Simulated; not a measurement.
Given:

```yaml
crystal:
  lattice:
    - [3.11489, 0.00000, 0.00000]
    - [-1.55745, 2.69758, 0.00000]
    - [0.00000, 0.00000, 11.77314]
  atoms:
    - { symbol: W, position: [0.33333, 0.66667, 0.25000] }
    - { symbol: W, position: [0.66667, 0.33333, 0.75000] }
    - { symbol: S, position: [0.33333, 0.66667, 0.61646] }
    - { symbol: S, position: [0.66667, 0.33333, 0.11646] }
    - { symbol: S, position: [0.66667, 0.33333, 0.38354] }
    - { symbol: S, position: [0.33333, 0.66667, 0.88354] }
```

No spin polarisation.

Method: plane-wave PAW DFT at the PBEsol-D3(BJ) level (unnamed code 420 eV), without spin-orbit coupling, earlier PAW set. Settings: 12×12×3 k-points, 0.05 eV Fermi–Dirac smearing.

### Question
Estimate the electron mass (principal values).

### Answer
0.39, 0.45, 0.47 mₑ (off the special points).

### Question
Estimate the band gap.

### Answer
0.66 eV.

Spin-orbit coupling, missing from the scalar runs, can matter with W. Masses are band curvatures over ±0.01 Å⁻¹ around the edge. Stability against distortions was not tested. The cell was made from WSe2 by this change: Se → S.
